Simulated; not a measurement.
**Point defect V_Al+Ag_Al in fcc Al**

Computed with PBE, PAW (plane waves to 420 eV). Details: 108-site cell; 4×4×4 shifted k-points; start: the Al site; Al 2.86 Å away; finite-size errors of tenths of an eV; the relaxation kept the symmetry of the starting site; relaxed from one start, so a lower configuration may exist.

Neighbours after relaxation, in Å: of the emptied site: Ag 2.79, Al 2.80, Al 2.80, Al 2.80, Al 2.80, Al 2.80, Al 2.80, Al 2.80 (the shell may go on); of the Ag atom: Al 2.80, Al 2.80, Al 2.80, Al 2.80, Al 2.86, Al 2.86, Al 2.89, Al 2.89 (the shell may go on).

Formation energies E_f are those of the neutral cell. Chemical conditions: host crystal and elements as references (Δμ(Al) = 0.00 eV, Δμ(Ag) = 0.00 eV; Ag taken from its element, since no compound that bounds it was computed at this level; only phases computed here count, gases as isolated molecules at 0 K). Reference phases: Ag: fcc Ag, Al: fcc Al.

The name describes the start; the neighbours show where the atoms ended.

| charge | moment (μB) | point group | largest move off a lattice site (Å) | E_f, host crystal and elements as references (eV) |
|---|---|---|---|---|
| 0 | not spin-polarised | C2v | 0.07 | 0.49 |

Point groups are those of the whole cell at tolerances of 0.03 and 0.1 Å ("near" where only the looser one holds); none is given for unsettled states.

All states together cost roughly 28 core-minutes.
